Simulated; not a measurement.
Base system: PtSe2 in the CdI2 type structure (space group P-3m1, No. 164; a = 3.7391 Å, c = 4.6295 Å; layered).

Structures relaxed with PBEsol-D3(BJ) (PAW; 420 eV plane waves; spin-orbit coupling left out).

Base:

Simulated powder pattern, Co Kα, λ = 1.79026 Å (kinematic, ideal powder, no thermal factors, no anomalous dispersion; the 8 strongest lines at most, above 2 %, up to 2θ = 90°):

```tsv
2θ (°)	I/Imax (%)	hkl
22.30	33	(001)
32.09	18	(100)
39.43	100	(101)
56.76	44	(012)
57.21	36	(110)
62.18	14	(111)
71.70	18	(021)
84.86	15	(202)
```

Modification: every Se is replaced by S; the structure is relaxed again.

**Question.** Where do the lines fall after the change?

**Answer.** 
Simulated powder pattern, Co Kα, λ = 1.79026 Å (kinematic, ideal powder, no thermal factors, no anomalous dispersion; the 8 strongest lines at most, above 2 %, up to 2θ = 90°):

```
2θ (°)  I/Imax (%)    hkl
------  ----------  -----
23.56           55  (001)
33.76           52  (100)
41.58          100  (101)
60.14           42  (012)
60.39           27  (110)
65.75           22  (111)
75.99           18  (021)
85.34           12  (013)
```

The indices refer to each structure's own conventional cell; one index is shown for lines that coincide.

Stability against distortions was not tested. All final runs are without spin polarisation.
